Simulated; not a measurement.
Several settings converged on InSb (F-43m, 2 atoms in the cell)

```yaml
crystal:
  lattice:
    - [0.00000, 3.23028, 3.23028]
    - [3.23028, 0.00000, 3.23028]
    - [3.23028, 3.23028, 0.00000]
  atoms:
    - { symbol: In, position: [0.00000, 0.00000, 0.00000] }
    - { symbol: Sb, position: [0.25000, 0.25000, 0.25000] }
```

Base method: LDA (PW92), default PAW files made with PBE (plane waves).

Base settings: basis.ecutwfc = 420 eV; kpoints.mp_grid.grid = 7 7 7; hamiltonian.xc = lda; hamiltonian.pseudopotentials = {kind: paw} (the program's default PAW files); scf.occupations.method = fermi_dirac; scf.occupations.width = 0.01 eV.

The count of work is k-points × plane waves × bands × iterations; it is no time. Core times come from one kind of shared machine, to one figure; runs under 30 s give none.

**Zone-centre phonons against the mesh**

In this ladder: phonons.method = dfpt.

Frequencies are those of the unrelaxed cell, without the LO-TO term of polar crystals. The 0.0 at 3 3 3 is that of the acoustic modes: the optical modes come out imaginary there, which is an artefact of the coarse mesh and no instability of InSb.

Only quantities that move along the ladder and can be compared are tabulated.

| kpoints.mp_grid.grid | highest zone-centre frequency (cm⁻¹) | core time / last (rough) |
|---|---|---|
| 3 3 3 | 0.0 | – |
| 4 4 4 | 106.9 | – |
| 5 5 5 | 139.8 | – |
| 11 11 11 | 173.9 | 0.1 |
| 16 16 16 | 176.4 | 0.4 |
| 20 20 20 | 177.0 | 1 |

Coarsest kpoints.mp_grid.grid that holds the highest zone-centre frequency within 5 cm⁻¹ of the last step, with all finer ones: 11 11 11, at about 0.1 of the last step's time; the step before is off by 37 cm⁻¹.

**The size of a vacancy's supercell**

On InSb (F-43m, 4 atoms in the cell), and larger cells.

Steps: 2 x 1 x 1 supercell, one In atom taken out, nothing relaxed; 2 x 2 x 1 supercell, one In atom taken out, nothing relaxed; and so on, with the mesh thinned in proportion.

Only quantities that move along the ladder and can be compared are tabulated.

| atoms | energy of the cell with the vacancy less the whole one (holds the removed atom on the program's zero: only its change counts) (eV) | count of work / last | core time / last (rough) |
|---|---|---|---|
| 4 | 5459.901 | 0.10 | – |
| 8 | 5459.929 | 0.24 | 0.2 |
| 16 | 5459.917 | 0.24 | 0.2 |
| 24 | 5459.934 | 1.0 | 1 |

Smallest size that holds the energy of the cell with the vacancy less the whole one (holds the removed atom on the program's zero: only its change counts) within 0.02 eV: not settled: the last two steps still differ by 0.017 eV, over half the tolerance, so the ladder does not show it.

On the base run: the starting cell has typed, rounded lattice constants, without a prior relaxation at this level. Its lattice was rescaled by up to half a per cent. The run gives no clean gap (levels at the Fermi energy touch, overlap or are partly filled at this smearing), which alone does not show that the compound is a metal.

Keys are those of the program.
